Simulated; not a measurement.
A working input for Tb (P6_3/mmc, 6 atoms in the cell: a six-layer close-packed stacking, not the two-layer hcp of ordinary Tb) (DFT, PBE, plane waves, default PAW files):

Input:
```yaml
# Tb
crystal:
  lattice:
    - [3.59120400, 0.00000000, 0.00000000]
    - [-1.79560200, 3.11007400, 0.00000000]
    - [0.00000000, 0.00000000, 17.42838200]
  atoms:
    - { symbol: Tb, position_ang: [1.79560380, 1.03669030, 15.98600911], spin: 6.0 }
    - { symbol: Tb, position_ang: [-0.00000180, 2.07338370, 1.44237289], spin: 6.0 }
    - { symbol: Tb, position_ang: [-0.00000180, 2.07338370, 7.27181811], spin: 6.0 }
    - { symbol: Tb, position_ang: [1.79560380, 1.03669030, 10.15656389], spin: 6.0 }
    - { symbol: Tb, position_ang: [0.00000000, 0.00000000, 4.35709550], spin: 6.0 }
    - { symbol: Tb, position_ang: [0.00000000, 0.00000000, 13.07128650], spin: 6.0 }
kpoints:
  mp_grid:
    grid: [7, 7, 2]
hamiltonian:
  xc: pbe
  pseudopotentials:
    kind: paw
magnetization:
  spin_polarized: true
scf:
  occupations:
    method: fermi_dirac
    width: 0.136
output:
  forces: true
  eigenvalues: true
  stress: true
```

The run converged in 16 iterations: free energy E − TS (on the zero of these files) -59663.0716 eV; Fermi level (on the code's own zero) 12.19 eV; pressure -0.01 GPa; largest force (vector length) 0.075 eV/Å; size of the cell's spin moment 36.05 μB. Each of these slips is then made, one at a time:

(1)
```diff
-    width: 0.136
+    width: 1.36
```

(2)
magnetization.spin_polarized: true → default, with the `spin: 6.0` entries of all atoms removed as well

Question: Predict the outcome of each change.

Answer: 
(1) A smearing width that is far too large. The run converged in 31 iterations without an error; against the sound input the free energy drops by 9.40 eV/atom, the pressure goes from -0.01 to 9.71 GPa, the largest force goes from 0.075 to 0.056 eV/Å and the size of the net moment goes from 6.01 to 0.00 μB/atom.

(2) No spin polarisation for a cell with magnetic atoms. The run converged in 12 iterations without an error; against the sound input the free energy rises by 4.79 eV/atom, the pressure goes from -0.01 to 0.64 GPa, the largest force goes from 0.075 to 0.064 eV/Å and the net moment of 6.01 μB/atom is absent without spin.

The starting cell comes from a database of computed structures (which also holds hypothetical and non-ambient phases and stackings), without a prior relaxation at this level. Its lattice was rescaled by a random factor within 2.5 % of one. The magnetic order is the one reached from the typed start; others were not searched systematically. With U or open f shells several self-consistent states can exist. The f electrons are in the valence without U or exact exchange, which can misplace them near the Fermi level. Spin-orbit terms, which matter for f shells, are left out. The program's pressure includes its estimate of the finite-basis (Pulay) stress.

Left out of this page: 2 runs of the series with a known weakness of the program; 3 runs of the series stopped by limits of time or memory.
